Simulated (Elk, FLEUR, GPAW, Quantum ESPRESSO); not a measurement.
# Code comparison for EuO (Fm-3m, 2 atoms in the cell)

Self-consistent single point.

```
CELL_PARAMETERS angstrom
      0.00000     2.57283     2.57283
      2.57283     0.00000     2.57283
      2.57283     2.57283     0.00000
ATOMIC_POSITIONS crystal
  Eu 0.00000 0.00000 0.00000
  O  0.50000 0.50000 0.50000
```
Moments meant for the start (each program seeds them in its own way; μB, in the order of the atoms Eu O): 7.0 0.0.

All programs got the same cell, k-point mesh and kind of occupations, and the same starting moments (in FLEUR's words: jspins = 2; fermiSmearingEnergy = 0.00499791 Htr; mesh (inpgen div1-3) = 9 9 9); potentials, basis and cutoffs are each program's usual ones.

```csv
code,model,size of the net moment (μB/atom),cutoff
FLEUR,"PBE, all-electron FLAPW (FLEUR), scalar-relativistic valence",3.47,Kmax 3.8 1/bohr
GPAW,"PBE, GPAW PAW datasets PBE (gpaw-data 1.0.1)",3.47,950 eV
Quantum ESPRESSO,"PBE, SSSP 1.1.2 efficiency (PBE) pseudopotentials",3.46,55 Ry
Elk,"PBE, all-electron FP-LAPW, Elk's shipped species files, APW+lo basis with extra local orbitals",3.48,rgkmax 8
```

The spread over the programs that give each value: size of the net moment within 0.02 μB/atom.

The starting cell comes from a database of computed structures (which also holds hypothetical and non-ambient phases and stackings), without a prior relaxation at this level. Its lattice was rescaled by a random factor within 2.5 % of one. On FLEUR's run: Spin-orbit coupling is off. With one magnetic atom in the cell only a parallel order is possible. With U or open f shells several self-consistent states can exist. The f electrons are in the valence without U or exact exchange, which can misplace them near the Fermi level. Spin-orbit terms, which matter for f shells, are left out. Values depend on the basis (sphere radii, cutoffs, local orbitals), which need not be converged.

### Question
Why do the programs differ, and what cannot be compared?

### Answer
Differences of this kind can come from the potentials, where these differ, and from what each basis and cutoff leave unconverged. The zero of total energies and Fermi levels follows the potentials and each program's conventions, so they are not compared here. FLEUR and Elk treat all electrons, but the usual bases taken here (sphere radii, linearisation, local orbitals, empty states) were not tested for convergence, so the values are no reference for the others. Site moments depend on each program's spheres or projections; the total moment of the cell does not.

Left out of this page: unnamed code (with a known weakness of the program).
